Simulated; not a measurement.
## A computed series for WSe2: carrier doping

Take WSe$_{2}$ (space group P6_3/mmc, No. 194; a = 3.279 Å, c = 12.786 Å; layered, stacked along the Cartesian z axis) as the base.

Carriers are added at fixed cell with a uniform background; the Fermi–Dirac width is that of 300 K.

Levels (PAW, earlier PAW set): PBE-D3(BJ) (420 eV, without spin-orbit coupling); r2SCAN+rVV10 (500 eV, scalar-relativistic without spin-orbit coupling).

The base cell above is that of PBE-D3(BJ); each level relaxes its own structures.

Notes on the quantities. Fermi level from band edge: Fermi level relative to the doped band's edge (positive inside the band; to 0.05 eV).

```tsv
case	Fermi level from band edge, PBE-D3(BJ)	Fermi level from band edge, r2SCAN+rVV10
electrons 2.0×10^21 cm⁻³	+0.30 eV	+0.30 eV
electrons 3.0×10^21 cm⁻³	+0.45 eV	(withheld)
electrons 1.0×10^22 cm⁻³	+0.85 eV	+0.75 eV
holes 2.0×10^21 cm⁻³	+0.45 eV	(withheld)
holes 3.0×10^21 cm⁻³	+0.50 eV	+0.55 eV
holes 1.0×10^22 cm⁻³	+0.80 eV	(withheld)
```

Task: What belongs in the blanks?

Result: 
- electrons 3.0×10^21 cm⁻³, Fermi level from band edge, r2SCAN+rVV10: +0.40 eV
- holes 2.0×10^21 cm⁻³, Fermi level from band edge, r2SCAN+rVV10: +0.45 eV
- holes 1.0×10^22 cm⁻³, Fermi level from band edge, r2SCAN+rVV10: +0.90 eV

The two levels differ by at most about 0.10 eV. At 1.0×10^22 cm⁻³ they disagree on the order: PBE-D3(BJ) puts the Fermi level slightly deeper for electrons, r2SCAN+rVV10 deeper for holes.

Carriers are added with a uniform compensating background; total energy and stress of such cells depend on the potential's zero and are not compared; many-body gap narrowing is missing at this level. Stability against distortions was not tested.
